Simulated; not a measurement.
# Al2CdS4, response to strain

Consider Al$_{2}$CdS$_{4}$ (space group I-4, No. 82; a = 5.521 Å, c = 10.154 Å). Axes: x, y, z lie along a, b, c of the conventional cell.

Strains are applied to the cell and any free atomic positions relax; under biaxial strain the out-of-plane vector relaxes too.

Method: PBEsol (plane waves to 420 eV, PAW, no SOC).

| biaxial strain, plane normal [001], relaxed out of plane (%) | out-of-plane strain (%) |
|---|---|
| 0 | 0.00 |
| 0.75 | -0.93 |
| 1.5 | ? |
| 2.25 | -2.83 |
| 3 | -3.83 |

### Question
Fit ε⊥ = −νε + γε² (strains in %) to the rows shown and predict the withheld row.

### Answer
Least squares on the printed values gives ν = 1.22 (the biaxial Poisson response) and γ = -0.020 (largest residual 0.01 %); this predicts -1.87 %, and the run gives -1.87 %, in agreement.

No phonon test of stability was made.

The program is a quantum-chemistry and plane-wave code.
